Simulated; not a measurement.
# Computed paths: Te vacancy in monolayer 1H MoTe2, neutral cell

System: Te vacancy in monolayer 1H MoTe2 (neutral cell). Calculation: PBE, PAW (plane waves to 420 eV).

Cell of 48 host sites held at the relaxed PBE lattice; the Γ point alone; Fermi-Dirac width 0.01 eV, spin-restricted; finite-size errors left in. No zero-point or tunnelling terms. Spin-orbit coupling is left out. The charge state is imposed; whether it is stable for some Fermi level was not computed. Forms of the defect that were not tried may lie lower.

Barriers: single points on a 2×2×1 k-point mesh through Γ at the bands' geometries.

```tsv
Route	Start site over the lowest site run (eV)	Hop (Å)	Forward barrier (eV)	Backward barrier (eV)	Neighbours at the start	Neighbours at the saddle	Saddle order	Forward, on the band's own sampling (eV)
one Te atom jumps into the vacancy from a nearby Te site	0.00	3.29	1.62	1.62	Mo at 2.72, Mo at 2.74, Mo at 2.77; Te at 3.42, Te at 3.44 Å	Mo at 2.58, Mo at 2.96, Mo at 2.99; Te at 2.97 Å	not checked, on a symmetry element	1.66
```

Paths come from CI-NEB runs.  A band can be held on a symmetry element, so unchecked saddle points there may be too high. A further band (one Te atom jumps into the vacancy from a nearby Te site, 3.98 Å) gave 1.63 eV forward on its own sampling, but only 1.28 eV on the 2×2×1 mesh, so its height is unsettled and it may be the lower route; both heights are spin-restricted, while letting the spins polarise on this band lowered the energy by 0.32 eV, with a moment of about 3.2 μB, so it is not taken as a result.
